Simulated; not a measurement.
Subject: the formation energy of InSb (wurtzite, P6₃mc) from the elements. Reaction: Sb (R-3m) + In (I4/mmm) → InSb (wurtzite). A negative value means that the right-hand side lies lower. The value is per atom of the solid.

InSb (wurtzite, P6₃mc), 4 atoms in the cell; this is a structure built by hand that this text hasn't matched to a measured one, k-point mesh 12×12×6 on the run's own vectors.
```yaml
crystal:
  lattice:
    - [4.61440, 0.00000, 0.00000]
    - [-2.30720, 3.99619, 0.00000]
    - [0.00000, 0.00000, 7.60443]
  atoms:
    - { symbol: In, position: [0.66667, 0.33333, 0.99944] }
    - { symbol: In, position: [0.33333, 0.66667, 0.49944] }
    - { symbol: Sb, position: [0.66667, 0.33333, 0.62576] }
    - { symbol: Sb, position: [0.33333, 0.66667, 0.12576] }
```

Sb (R-3m), 2 atoms in the cell, k-point mesh 10×10×10 on the run's own vectors. Conventional cell: a = 4.324 Å, b = 4.324 Å, c = 11.050 Å, α = 90.00°, β = 90.00°, γ = 120.00°.

In (I4/mmm), 1 atom in the cell, k-point mesh 24×24×24 on the run's own vectors. Conventional cell: a = 3.3743 Å, b = 3.3743 Å, c = 4.5820 Å, α = 90.00°, β = 90.00°, γ = 90.00°. This cell is a different tetragonal distortion from measured indium's: its c/a lies below √2 (the fcc value), where the measured one lies above.

All numbers come from an electronic-structure code, plane waves with PAW, its PAW set soft_1, cutoff 500 eV. The structures are at rest with PBE+D3(BJ); other levels are single points on them. Neutral cells; Fermi-Dirac smearing of at most 0.10 eV in the solids, energies taken to zero width. The lattices are those relaxed with PBE+D3(BJ), so at other levels the solids can be strained. A dispersion term (D3(BJ), or D4 for r2SCAN) was computed beside these levels and is taken off wherever the name lacks it. Space groups of crystals are read within 0.01 Å. Nuclei at rest; no vibrational terms. Spin-orbit coupling is left out.

Task: Predict the value from r2SCAN.

Result: -0.24 eV/atom, for Sb (R-3m) + In (I4/mmm) → InSb (wurtzite).

Task: List the value at the remaining levels and say how far they part.

Result: 
```csv
Level,value (eV/atom),less r2SCAN
r2SCAN+D4,-0.22,0.02
```

The two levels share the same runs and differ only by the D4 term, which makes the formation energy 0.02 eV/atom less negative.
